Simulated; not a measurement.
Start of a relaxation of fcc Au (1 1 0) on zinc-blende InP (1 1 0) (film strained to the substrate, started from cuts of the bulks and a machine-learned relaxation), prepared with a machine-learned potential:

```xyz
32
Lattice="4.2144 0.0000 0.0382 4.2144 5.9600 0.1022 2.0352 2.8183 29.0076" Properties=species:S:1:pos:R:3 pbc="T T T"
In     7.5490     6.2019     3.1678
In     5.4169     3.2653     1.0831
In     7.4668     6.0955     7.3969
In     5.3657     3.1601     5.2500
In     7.3975     5.9900    11.5658
In     5.3259     3.0713     9.4556
In     7.2648     5.9425    15.7736
In     5.2432     2.9646    13.6486
P      3.2842     1.7465     1.0098
P      5.4339     4.7189     3.2123
P      3.2640     1.6730     5.2248
P      5.3546     4.6081     7.3820
P      3.2166     1.5883     9.4183
P      5.2907     4.5108    11.5768
P      3.1362     1.4812    13.5839
P      5.2013     4.3644    15.7985
Au     6.6323     7.6215    19.3152
Au     6.6358     4.6041    19.2929
Au     4.6073     3.1441    17.7865
Au     4.5522     6.1838    17.9737
Au     6.5672     4.4674    22.1906
Au     6.5664     7.4843    22.2161
Au     4.4869     6.0121    20.8013
Au     4.4998     3.0622    20.6443
Au     6.5143     7.3868    25.0963
Au     6.5164     4.3971    25.1109
Au     4.4292     2.9695    23.5931
Au     4.4260     5.9392    23.6477
Au     6.5009     4.2313    27.9452
Au     6.4668     7.2761    27.9249
Au     4.4020     5.8405    26.5122
Au     4.3617     2.8243    26.5192
```

Computed with PBE (plane waves to 420 eV, PAW). Scalar-relativistic, without spin–orbit coupling; the runs are not spin-polarised. Its k-point mesh 9×5×1, Fermi–Dirac width 0.05 eV.

Held fixed: cell quantities a, b, gamma; free forces relaxed under 0.04 eV/Å.

Q: What does it relax into, and how much energy is released?

A: The energy falls by 0.590 eV, and the end has space group P1.

```xyz
32
Lattice="4.2107 -0.0030 0.1793 4.2076 5.9545 0.3646 3.0028 3.4060 29.0318" Properties=species:S:1:pos:R:3 pbc="T T T"
In     8.0396     6.6261     3.6137
In     6.0244     3.7362     1.2078
In     7.8640     6.5234     7.7889
In     5.8527     3.6112     5.4476
In     7.6794     6.3950    12.0054
In     5.6706     3.4831     9.6634
In     7.4944     6.2473    16.2359
In     5.4847     3.3270    13.8326
P      3.9175     2.2027     1.1582
P      5.9398     5.1593     3.3795
P      3.7452     2.1272     5.3690
P      5.7614     5.0374     7.6083
P      3.5640     1.9945     9.5747
P      5.5773     4.9146    11.8138
P      3.3757     1.8567    13.8050
P      5.3925     4.7192    16.0240
Au     7.3552     7.8073    19.5721
Au     7.3554     4.8478    19.4974
Au     5.3064     3.3582    17.9384
Au     5.3068     6.4746    18.1122
Au     7.2374     4.6638    22.3958
Au     7.2364     7.6648    22.4872
Au     5.1896     6.2247    20.9816
Au     5.1931     3.2463    20.7843
Au     7.1178     7.5528    25.3282
Au     7.1180     4.5613    25.3058
Au     5.0741     3.1358    23.6873
Au     5.0698     6.0924    23.8238
Au     7.0021     4.4726    28.1341
Au     6.9977     7.6010    28.2162
Au     4.9497     6.0724    26.7200
Au     4.9520     3.0586    26.6162
```
